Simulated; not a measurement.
## Al2CdS4, pressure series

Consider Al2CdS4 (space group I-4, No. 82).

```
Al2CdS4
1.0
   -2.76063     2.76063     5.07689
    2.76063    -2.76063     5.07689
    2.76063     2.76063    -5.07689
Al Cd S
2 1 4
Cartesian
  0.00000   0.00000   5.07689
  2.76063   0.00000   2.53844
  0.00000   0.00000   0.00000
  4.01891   1.48044   1.38130
 -1.25828   1.28019   6.45819
  1.48044   1.50236  -1.38130
  1.28019   1.25828   3.69559
```

Cell and atoms are relaxed at each pressure.

Computed with PBEsol (PAW; 420 eV plane waves; spin-orbit coupling left out).

```json
[
 {"change": "base", "lattice parameter a": "5.521 Å", "c/a ratio": "1.839", "gap character": "indirect, k = (0.222, -0.222, 1/3) in the run's primitive reciprocal basis → Γ", "smallest direct gap": "2.87 eV", "band gap": "2.82 eV"},
 {"change": "pressure 0.9 GPa", "lattice parameter a": "5.481 Å", "c/a ratio": "1.840", "gap character": "indirect, k = (0.111, 1/3, -1/3) in the run's primitive reciprocal basis → Γ", "smallest direct gap": "2.92 eV", "band gap": "2.91 eV"},
 {"change": "pressure 2.1 GPa", "lattice parameter a": "5.431 Å", "c/a ratio": "1.844", "gap character": "?", "smallest direct gap": "–", "band gap": "2.98 eV"},
 {"change": "pressure 9 GPa", "lattice parameter a": "5.214 Å", "c/a ratio": "1.868", "gap character": "indirect, Γ → Γ–M (20 % along)", "smallest direct gap": "3.05 eV", "band gap": "2.97 eV"},
 {"change": "pressure 15 GPa", "lattice parameter a": "?", "c/a ratio": "1.892", "gap character": "indirect, Γ → M", "smallest direct gap": "2.89 eV", "band gap": "2.70 eV"},
 {"change": "pressure 22.5 GPa", "lattice parameter a": "4.948 Å", "c/a ratio": "1.922", "gap character": "indirect, Γ → M", "smallest direct gap": "2.71 eV", "band gap": "2.40 eV"},
 {"change": "pressure 30 GPa", "lattice parameter a": "4.844 Å", "c/a ratio": "1.948", "gap character": "indirect, Γ → M", "smallest direct gap": "2.56 eV", "band gap": "2.17 eV"}
]
```

Problem. What belongs in the blanks?

Solution. 
- pressure 2.1 GPa, gap character: direct at Γ
- pressure 15 GPa, lattice parameter a: 5.080 Å

Load acts through the strain it causes; cell and atoms are relaxed under it. Stability against distortions was not tested. Competing high-pressure phases were not computed.
